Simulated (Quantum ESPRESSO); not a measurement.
Quantum ESPRESSO run on TiO2 (P4_2/mnm, 6 atoms in the cell): self-consistent single point

Method: PBE, SSSP 1.1.2 efficiency (PBE) pseudopotentials (plane waves; Quantum ESPRESSO).

This input was run:

```fortran
&control
   calculation = 'scf',
   prefix = 'tio2',
   outdir = './tmp',
   pseudo_dir = './',
   tprnfor = .true.,
   tstress = .true.,
/
&system
   ibrav = 6,
   celldm(1) = 8.537712711,
   celldm(3) = 0.64332886303,
   nat = 6,
   ntyp = 2,
   ecutwfc = 55,
   ecutrho = 440,
   occupations = 'smearing',
   smearing = 'fermi-dirac',
   degauss = 0.00147,
/
&electrons
   conv_thr = 1e-10,
/
ATOMIC_SPECIES
Ti    47.8670  ti_pbe_v1.4.uspp.F.UPF
O     15.9990  O.pbe-n-kjpaw_psl.0.1.UPF
ATOMIC_POSITIONS crystal
Ti    0.500000000    0.500000000    0.000000000
Ti    0.000000000    0.000000000    0.500000000
O     0.695680000    0.695680000    0.500000000
O     0.304320000    0.304320000    0.500000000
O     0.804320000    0.195680000    0.000000000
O     0.195680000    0.804320000    0.000000000
K_POINTS automatic
6 6 9  0 0 0
```

The program printed (abridged):

```
     file O.pbe-n-kjpaw_psl.0.1.UPF: wavefunction(s)  2P renormalized
     G-vector sticks info
     --------------------
     sticks:   dense  smooth     PW     G-vecs:    dense   smooth      PW
     Sum        2561    1281    385                62501    21961    3615

     bravais-lattice index     =            6
     lattice parameter (alat)  =       8.5377  a.u.
     unit-cell volume          =     400.3664 (a.u.)^3
     number of atoms/cell      =            6
     number of atomic types    =            2
     number of electrons       =        48.00
     number of Kohn-Sham states=           29
     kinetic-energy cutoff     =      55.0000  Ry
     charge density cutoff     =     440.0000  Ry
     scf convergence threshold =      1.0E-10
     mixing beta               =       0.7000
     number of iterations used =            8  plain     mixing
     Exchange-correlation= SLA  PW   PBX  PBC
                           (   1   4   3   4   0   0   0)

     crystal axes: (cart. coord. in units of alat)
               a(1) = (   1.000000   0.000000   0.000000 )
               a(2) = (   0.000000   1.000000   0.000000 )
               a(3) = (   0.000000   0.000000   0.643329 )

     reciprocal axes: (cart. coord. in units 2 pi/alat)
               b(1) = (  1.000000  0.000000  0.000000 )
               b(2) = (  0.000000  1.000000  0.000000 )
               b(3) = (  0.000000  0.000000  1.554415 )

     ./ti_pbe_v1.4.uspp.F.UPF
     Pseudo is Ultrasoft + core correction, Zval = 12.0
     Using radial grid of  851 points,  6 beta functions with:
     Q(r) pseudized with  6 coefficients,  rinner =    1.000   1.000   1.000
                                                       1.000   1.000

     ./O.pbe-n-kjpaw_psl.0.1.UPF
     Pseudo is Projector augmented-wave + core cor, Zval =  6.0
     Shape of augmentation charge: BESSEL
     Using radial grid of 1095 points,  4 beta functions with:
     Q(r) pseudized with 0 coefficients

     atomic species   valence    mass     pseudopotential
     Ti               12.00    47.86700     Ti( 1.00)
     O                 6.00    15.99900     O ( 1.00)

     16 Sym. Ops., with inversion, found ( 8 have fractional translation)

   Cartesian axes

     site n.     atom                  positions (alat units)
         1        Ti     tau(   1) = (   0.5000000   0.5000000   0.0000000  )
         2        Ti     tau(   2) = (   0.0000000   0.0000000   0.3216644  )
         3        O      tau(   3) = (   0.6956800   0.6956800   0.3216644  )
         4        O      tau(   4) = (   0.3043200   0.3043200   0.3216644  )
         5        O      tau(   5) = (   0.8043200   0.1956800   0.0000000  )
         6        O      tau(   6) = (   0.1956800   0.8043200   0.0000000  )

     number of k points=    50  Fermi-Dirac smearing, width (Ry)=  0.0015
                       cart. coord. in units 2pi/alat
        k(    1) = (   0.0000000   0.0000000   0.0000000), wk =   0.0061728
        k(    2) = (   0.0000000   0.0000000   0.1727128), wk =   0.0123457
        k(    3) = (   0.0000000   0.0000000   0.3454255), wk =   0.0123457
   [... 47 lines left out ...]

     Dense  grid:    62501 G-vectors     FFT dimensions: (  60,  60,  40)

     Smooth grid:    21961 G-vectors     FFT dimensions: (  48,  48,  30)

     Initial potential from superposition of free atoms

     starting charge      45.9999, renormalised to      48.0000

     negative rho (up, down):  2.584E-03 0.000E+00

     Self-consistent Calculation

     iteration #  1     ecut=    55.00 Ry     beta= 0.70
     Davidson diagonalization with overlap
     ethr =  1.00E-02,  avg # of iterations =  2.0

     negative rho (up, down):  4.311E-03 0.000E+00

     total energy              =    -405.15112892 Ry
     estimated scf accuracy    <       1.27692268 Ry

     iteration #  2     ecut=    55.00 Ry     beta= 0.70
     Davidson diagonalization with overlap
     ethr =  2.66E-03,  avg # of iterations =  5.7

     negative rho (up, down):  1.477E-03 0.000E+00

     total energy              =    -402.36104564 Ry
     estimated scf accuracy    <      24.89333808 Ry

     iteration #  3     ecut=    55.00 Ry     beta= 0.70
     Davidson diagonalization with overlap
     ethr =  2.66E-03,  avg # of iterations =  5.2

     negative rho (up, down):  1.735E-03 0.000E+00

     total energy              =    -405.94108198 Ry
     estimated scf accuracy    <       0.31994334 Ry

   [... 14 blocks of this kind left out ...]

     iteration # 18     ecut=    55.00 Ry     beta= 0.70
     Davidson diagonalization with overlap
     ethr =  1.08E-12,  avg # of iterations =  2.0

     negative rho (up, down):  2.540E-03 0.000E+00

     total energy              =    -405.90886802 Ry
     estimated scf accuracy    <          1.1E-10 Ry

     iteration # 19     ecut=    55.00 Ry     beta= 0.70
     Davidson diagonalization with overlap
     ethr =  2.38E-13,  avg # of iterations =  1.3

     negative rho (up, down):  2.540E-03 0.000E+00

     End of self-consistent calculation

          k = 0.0000 0.0000 0.0000 (  2753 PWs)   bands (ev):

   -46.7779 -46.7552 -23.1615 -23.1615 -22.9552 -22.9552 -22.9004 -22.8578
    -8.5304  -7.2877  -6.4111  -6.4111   3.9298   4.2984   4.6569   5.9181
     5.9181   7.2793   7.2793   7.9012   9.2263   9.4625   9.4625   9.9236
    11.9134  12.2404  12.4930  12.6059  12.6059

          k = 0.0000 0.0000 0.1727 (  2765 PWs)   bands (ev):

   -46.7712 -46.7499 -23.1444 -23.1444 -22.9658 -22.9521 -22.9521 -22.9268
    -8.3855  -7.2007  -6.4849  -6.4849   4.1224   4.4469   4.8064   5.7694
     5.7694   7.5088   7.5489   7.5489   8.6901   9.2046   9.2046   9.8550
    12.2465  12.3706  12.4060  12.7742  12.7742

   [... 48 blocks of this kind left out ...]

     the Fermi energy is    10.4735 ev

!    total energy              =    -405.90886802 Ry
     estimated scf accuracy    <          5.7E-11 Ry
     smearing contrib. (-TS)   =      -0.00000000 Ry
     internal energy E=F+TS    =    -405.90886802 Ry

     The total energy is F=E-TS. E is the sum of the following terms:
     one-electron contribution =    -116.71718234 Ry
     hartree contribution      =      83.81800611 Ry
     xc contribution           =     -66.08207196 Ry
     ewald contribution        =    -268.87369484 Ry
     one-center paw contrib.   =     -38.05392500 Ry

     convergence has been achieved in  19 iterations

     negative rho (up, down):  2.540E-03 0.000E+00

     Forces acting on atoms (cartesian axes, Ry/au):

     atom    1 type  1   force =     0.00000000    0.00000000    0.00000000
     atom    2 type  1   force =     0.00000000    0.00000000    0.00000000
     atom    3 type  2   force =     0.00727442    0.00727442    0.00000000
     atom    4 type  2   force =    -0.00727442   -0.00727442   -0.00000000
     atom    5 type  2   force =    -0.00727442    0.00727442    0.00000000
     atom    6 type  2   force =     0.00727442   -0.00727442   -0.00000000

     Total force =     0.020575     Total SCF correction =     0.000002

     negative rho (up, down):  2.540E-03 0.000E+00
          total   stress  (Ry/bohr**3)                   (kbar)     P=      186.92
   0.00120659   0.00000000   0.00000000          177.49        0.00        0.00
   0.00000000   0.00120659   0.00000000            0.00      177.49        0.00
   0.00000000   0.00000000   0.00139874            0.00        0.00      205.76

   JOB DONE.
```

The run converged in 19 iterations.

The starting cell comes from a database of computed structures (which also holds hypothetical and non-ambient phases and stackings), without a prior relaxation at this level. Its lattice was rescaled by a random factor within 2.5 % of one. With a pressure of about 19 GPa the cell is away from its equilibrium volume at this level.

Cost on one core of a shared machine: roughly 2 min.
